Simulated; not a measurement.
TiO2: pressure series

The reference is TiO2 in the anatase structure (space group I4_1/amd, No. 141; a = 3.770 Å, c = 9.552 Å).

Cell and atoms are relaxed at each pressure.

The values are results of plane-wave PAW DFT at the PBEsol level (unnamed code 420 eV), no spin-orbit coupling, not measurements.

Notes on the quantities. enthalpy: H = E + PV relative to the base's energy.

```json
[
 {"case": "base", "smallest direct gap": "2.44 eV", "lattice parameter a": "377.0 pm", "enthalpy": "–"},
 {"case": "pressure −2 GPa", "smallest direct gap": "2.43 eV", "lattice parameter a": "377.6 pm", "enthalpy": "-0.14 eV/atom"},
 {"case": "pressure −1 GPa", "smallest direct gap": "2.44 eV", "lattice parameter a": "377.3 pm", "enthalpy": "-0.07 eV/atom"},
 {"case": "pressure 0.3 GPa", "smallest direct gap": "2.45 eV", "lattice parameter a": "376.8 pm", "enthalpy": "+0.02 eV/atom"},
 {"case": "pressure 0.7 GPa", "smallest direct gap": "2.45 eV", "lattice parameter a": "376.8 pm", "enthalpy": "+0.05 eV/atom"},
 {"case": "pressure 1.5 GPa", "smallest direct gap": "2.45 eV", "lattice parameter a": "376.5 pm", "enthalpy": "+0.11 eV/atom"},
 {"case": "pressure 3 GPa", "smallest direct gap": "2.45 eV", "lattice parameter a": "376.1 pm", "enthalpy": "+0.21 eV/atom"},
 {"case": "pressure 5 GPa", "smallest direct gap": "2.46 eV", "lattice parameter a": "…", "enthalpy": "+0.35 eV/atom"},
 {"case": "pressure 7.5 GPa", "smallest direct gap": "2.46 eV", "lattice parameter a": "375.1 pm", "enthalpy": "+0.52 eV/atom"},
 {"case": "pressure 10 GPa", "smallest direct gap": "2.47 eV", "lattice parameter a": "374.6 pm", "enthalpy": "+0.69 eV/atom"}
]
```

Fill in the withheld entries from the trend.


- pressure 5 GPa, lattice parameter a: 375.6 pm

Load acts through the strain it causes; cell and atoms are relaxed under it. No phonon test of stability was made. Competing high-pressure phases were not computed. The base started in C2/c and relaxed to I4_1/amd at this level. All final runs are without spin polarisation.
